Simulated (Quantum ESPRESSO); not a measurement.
Troubleshooting Quantum ESPRESSO: a failed run on Mo2C (P-3m1, 3 atoms in the cell). The aim is a self-consistent single point with DFT, LDA (PZ), plane waves, GBRV 1.5 ultrasoft (LDA) pseudopotentials.

Cell that was meant: a = 3.0560 Å, b = 3.0561 Å, c = 4.6390 Å, α = 90.00°, β = 90.00°, γ = 120.00°.

Part of the input:

```fortran
 smearing = 'methfessel-paxton'
 degauss = 0.019992
/
ATOMIC_SPECIES
Mo    95.9500  mo_lda_v1.uspp.F.UPF
C     12.0110  c_lda_v1.2.uspp.F.UPF
ATOMIC_POSITIONS {angstrom}
```

Log, with long lists cut:

```
     This program is part of the open-source Quantum ESPRESSO suite
     for quantum simulation of materials; please cite

 %%%%%%%%%%%%%%%%%%%%%%%%%%%%%%%%%%%%%%%%%%%%%%%%%%%%%%%%%%%%%%%%%%%%%%%%%%%%%%
     Error in routine  read_namelists (1):
      bad line in namelist &electrons: "16 16 10  0 0 0" (error could be in the previous line)
 %%%%%%%%%%%%%%%%%%%%%%%%%%%%%%%%%%%%%%%%%%%%%%%%%%%%%%%%%%%%%%%%%%%%%%%%%%%%%%

     stopping ...
```

Task: Read the log: what does the program object to, and what is the fix?

Result: The fault is a required namelist left out. The program reads the namelists in a fixed order, even empty ones. To fix it, add the namelist. The program stopped before any SCF iteration.

An input that runs soundly differs in these lines (not the only fix; some lines may just follow from the change or write a value another way):
```diff
+&ELECTRONS
+ conv_thr = 1.0d-10
+ mixing_beta = 0.4
+/
```

With that input, the run converged in 14 iterations: free energy E − TS -3953.1341 eV; Fermi level (on the code's own zero) 19.81 eV; pressure -10.99 GPa; largest force (vector length) 0.237 eV/Å (DFT, LDA (PZ), plane waves, GBRV 1.5 ultrasoft (LDA) pseudopotentials).

On the sound input: the starting cell comes from a database of computed structures (which also holds hypothetical and non-ambient phases and stackings), without a prior relaxation at this level. Spin polarisation is off. With a pressure of about -11 GPa the cell is away from its equilibrium volume at this level.
